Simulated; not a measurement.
A structure of (SrTiO3)1/(BaTiO3)5 cubic perovskite (001) superlattice on SrTiO3 (BaTiO3 held in this type, which need not be the stable form; untilted and non-polar, as the cell's symmetry holds it, where a distortion can lie lower) off equilibrium:

```yaml
crystal:
  lattice:
    - [3.93647, 0.00000, 0.00000]
    - [0.00000, 3.93647, 0.00000]
    - [0.00000, 0.00000, 24.46809]
  atoms:
    - { symbol: Sr, position: [0.00000, 0.00000, 0.00000] }
    - { symbol: O, position: [0.50000, 0.50000, 0.00000] }
    - { symbol: Ti, position: [0.50000, 0.50000, 0.08044] }
    - { symbol: O, position: [0.50000, 0.00000, 0.08044] }
    - { symbol: O, position: [0.00000, 0.50000, 0.08044] }
    - { symbol: Ba, position: [0.00000, 0.00000, 0.16435] }
    - { symbol: O, position: [0.50000, 0.50000, 0.16435] }
    - { symbol: Ti, position: [0.50000, 0.50000, 0.24826] }
    - { symbol: O, position: [0.50000, 0.00000, 0.24826] }
    - { symbol: O, position: [0.00000, 0.50000, 0.24826] }
    - { symbol: Ba, position: [0.00000, 0.00000, 0.33218] }
    - { symbol: O, position: [0.50000, 0.50000, 0.33218] }
    - { symbol: Ti, position: [0.50000, 0.50000, 0.41609] }
    - { symbol: O, position: [0.50000, 0.00000, 0.41609] }
    - { symbol: O, position: [0.00000, 0.50000, 0.41609] }
    - { symbol: Ba, position: [0.00000, 0.00000, 0.50000] }
    - { symbol: O, position: [0.50000, 0.50000, 0.50000] }
    - { symbol: Ti, position: [0.50000, 0.50000, 0.58391] }
    - { symbol: O, position: [0.50000, 0.00000, 0.58391] }
    - { symbol: O, position: [0.00000, 0.50000, 0.58391] }
    - { symbol: Ba, position: [0.00000, 0.00000, 0.66782] }
    - { symbol: O, position: [0.50000, 0.50000, 0.66782] }
    - { symbol: Ti, position: [0.50000, 0.50000, 0.75174] }
    - { symbol: O, position: [0.50000, 0.00000, 0.75174] }
    - { symbol: O, position: [0.00000, 0.50000, 0.75174] }
    - { symbol: Ba, position: [0.00000, 0.00000, 0.83565] }
    - { symbol: O, position: [0.50000, 0.50000, 0.83565] }
    - { symbol: Ti, position: [0.50000, 0.50000, 0.91956] }
    - { symbol: O, position: [0.50000, 0.00000, 0.91956] }
    - { symbol: O, position: [0.00000, 0.50000, 0.91956] }
```

Calculation: PBE (plane waves to 420 eV, PAW). No spin–orbit coupling; the runs are not spin-polarised. Its k-point mesh 6×6×1, Fermi–Dirac width 0.01 eV.

### Question
What forces act on the atoms (eV/Å, in the order given), and what is the pressure?

### Answer
```tsv
atom	Fx	Fy	Fz
Sr1	0.000	0.000	0.000
O2	0.000	0.000	0.000
Ti3	0.000	0.000	0.297
O4	0.000	0.000	-0.211
O5	0.000	0.000	-0.211
Ba6	0.000	0.000	0.048
O7	0.000	0.000	0.086
Ti8	0.000	0.000	-0.012
O9	0.000	0.000	-0.005
O10	0.000	0.000	-0.005
Ba11	0.000	0.000	0.003
O12	0.000	0.000	0.005
Ti13	0.000	0.000	-0.001
O14	0.000	0.000	0.000
O15	0.000	0.000	0.000
Ba16	0.000	0.000	0.000
O17	0.000	0.000	0.000
Ti18	0.000	0.000	0.001
O19	0.000	0.000	0.000
O20	0.000	0.000	0.000
Ba21	0.000	0.000	-0.003
O22	0.000	0.000	-0.005
Ti23	0.000	0.000	0.012
O24	0.000	0.000	0.005
O25	0.000	0.000	0.005
Ba26	0.000	0.000	-0.048
O27	0.000	0.000	-0.086
Ti28	0.000	0.000	-0.297
O29	0.000	0.000	0.211
O30	0.000	0.000	0.211
```

Pressure: 3.24 GPa.
